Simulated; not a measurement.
The parent structure is CdTe in the zinc blende structure (space group F-43m, No. 216; a = 6.6180 Å).

The other end (x = 1) is HgTe in the zinc blende structure (space group F-43m, No. 216): 36.77 Å³/atom, gap zero.

All numbers come from PBE (PAW, without spin-orbit coupling).

Base values:

| Item | Result |
|---|---|
| Band gap | 0.59 eV |
| Valence-band top at Γ | 0.00, 0.00, 0.00 eV |
| Volume per atom | 36.23 Å³ |
| Gap character | direct at Γ |

Modification: Hg replaces 25.0 % of the Cd, ordered in a cell of 8 atoms (starting symmetry Pmm2) and fully relaxed.

Starting cell:

```xyz
8
Lattice="0.0000 -3.3131 -3.3131 -6.6262 0.0000 0.0000 0.0000 6.6262 -6.6262" Properties=species:S:1:pos:R:3 pbc="T T T"
Te    -1.6566     4.9697    -8.2828
Te    -4.9697     4.9697    -4.9697
Te    -1.6566     1.6566    -4.9697
Te    -4.9697     1.6566    -1.6566
Cd     0.0000     0.0000     0.0000
Cd    -3.3131     3.3131    -6.6262
Hg     0.0000     0.0000    -6.6262
Cd    -3.3131     0.0000    -3.3131
```

Problem. What does the calculation give for the mean first-shell distances, band gap, valence-band top at Γ, volume per atom and gap character after the change?

Solution. The mean first-shell distances amounts to Cd–Te 2.866 Å (end compound 2.866 Å), Hg–Te 2.878 Å (end compound 2.880 Å); the band gap drops by 0.401 eV (0.59 eV → 0.18 eV); the valence-band top at Γ (three highest levels, from the VBM) changes from 0.00, 0.00, 0.00 eV to 0.00, -0.01, -0.01 eV; the volume per atom increases by 0.14 Å³, from 36.23 Å³ to 36.37 Å³; the gap character (in this cell's own zone, which can be folded) is still direct at Γ.

These are small ordered cells, not random alloys; other orderings at the same x differ. Spin-orbit coupling, missing from the scalar runs, can matter with Hg and Te. Stability against distortions was not tested. All final runs are without spin polarisation. The zero or small gap of Cd3HgTe4 and HgTe can change with the level of theory. Labels are those of the standard path for the cell's own space group.
